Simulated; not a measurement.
## AlFe, response to strain

Start from AlFe in the CsCl type structure (space group Pm-3m, No. 221; a = 2.8760 Å; ferromagnetic; relaxed with 0.1 eV smearing). Axes: x, y, z lie along the cube axes.

Strains are applied to the cell and any free atomic positions relax.

The values are results of PBE, no spin-orbit coupling, not measurements.

Candidates:
(a) strain tensor (xx, yy, zz, yz, xz, xy) = (+1.33, +1.52, +0.53, +0.59, +1.27, −0.49) %
(b) isotropic strain −1.69 %
(c) strain tensor (xx, yy, zz, yz, xz, xy) = (+2.90, −0.56, +0.43, −1.00, −0.33, +1.40) %
(d) isotropic strain +3.45 %

Notes on the quantities. energy relative to the base: free energy F.

Problem. Order them by energy relative to the base, lowest first.

Solution. (a) strain tensor (xx, yy, zz, yz, xz, xy) = (+1.33, +1.52, +0.53, +0.59, +1.27, −0.49) % (+11 meV/atom), (c) strain tensor (xx, yy, zz, yz, xz, xy) = (+2.90, −0.56, +0.43, −1.00, −0.33, +1.40) % (+13 meV/atom), (b) isotropic strain −1.69 % (+18 meV/atom), (d) isotropic strain +3.45 % (+62 meV/atom)

The magnetic state is the one reached from the starting moments; the real material's order can differ, and small cells can't hold many antiferromagnetic ones. No phonon test of stability was made.
